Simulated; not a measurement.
H on the 1x1 (110) surface of NiAl (cut with top plane Al + Ni), one in a 2x2 cell, started at the site 'hollow Al-Ni-Ni'

Host crystal: NiAl, a metal or without a clear band gap (PBE).

Computed with PBE (plane waves to 420 eV, PAW).

Model: 33-atom slab, 6.3 Å thick at the start under the adsorbate (thin: gaps and levels are the slab's own), 5x4x1 mesh, Fermi-Dirac 0.1 eV, dipole correction, 16 atoms held, the rest relaxed; start symmetry kept, larger cells not searched; no spin (magnetic order not tried), no spin-orbit, no U, no dispersion correction. At the end it is bonded to 2 Ni. In PBE it is, or lies within 0.03 eV of, the lowest of the starts that converged.

```
Item                                                                                                                                                              Result
--------------------------------------------------------------------------------------  --------------------------------------------------------------------------------
adsorption energy against ½ H2(g)                                                                                                                               -0.34 eV
work function of the top face                                                                                                                                    4.66 eV
change of the work function                                                                                                                                    -0.089 eV
change of the step from the bottom to the top vacuum level, against the clean slab                                                                             -0.088 eV
energy released by relaxation                                                                                                                                    0.17 eV
height of the binding atom over the mean of the host atoms within 0.3 Å of the top one                                                                        1.718 bohr
nearest host atoms of the binding atom                                                                                          Ni at 1.69 Å, Ni at 1.69 Å, Al at 2.01 Å
largest move of a host atom                                                                                                                                       0.09 Å
caution                                                                                 the clean host was not checked against rearrangement in a larger or rattled cell
cost                                                                                                                              about 18 core-minutes (a rough figure)
```

A negative adsorption energy means that the adsorbate is more stable on the surface than in its reference.
